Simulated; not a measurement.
Base system: GaN in the zinc blende structure (space group F-43m, No. 216).

```xyz
2
Lattice="0.0000 2.2743 2.2743 2.2743 0.0000 2.2743 2.2743 2.2743 0.0000" Properties=species:S:1:pos:R:3 pbc="T T T"
N      3.4114     3.4114     3.4114
Ga     0.0000     0.0000     0.0000
```

Cartesian axes are those of the cell as printed.

All numbers come from PBE (plane waves to 420 eV, PAW, spin-orbit coupling left out).

For the base:

```
Quantity                                     Value
-----------------------------  -------------------
Shortest interatomic distance             197.0 pm
Valence-band top at Γ          0.00, 0.00, 0.00 eV
Band gap                                   1.54 eV
Electron mass                       0.14 mₑ (at Γ)
```

Now apply this change: biaxial strain −1.06 %, plane normal [001], relaxed out of plane (Cartesian); in-plane vectors clamped, the third vector and the atoms free.

### Question
What happens to the shortest interatomic distance?

### Answer
The shortest interatomic distance drops by 0.7 pm to 196.3 pm.

### Question
What does the calculation give for the valence-band top at Γ after the change?

### Answer
The valence-band top at Γ (three highest levels, from the VBM) changes from 0.00, 0.00, 0.00 eV to 0.00, 0.00, -0.10 eV.

### Question
Estimate the effect on the band gap.

### Answer
The band gap increases by 0.03 eV, from 1.54 eV to 1.57 eV.

### Question
Predict the new energy relative to the base.

### Answer
The energy grows by 2.1 meV/atom.

### Question
Predict the new electron mass.

### Answer
The electron mass changes from 0.14 mₑ (at Γ) to 0.15 mₑ (at Γ).

Masses are band curvatures over ±0.01 Å⁻¹ around the edge. Stability against distortions was not tested. This is not the structure that GaN has at room temperature and ambient pressure.

The program is a code for electronic structure.
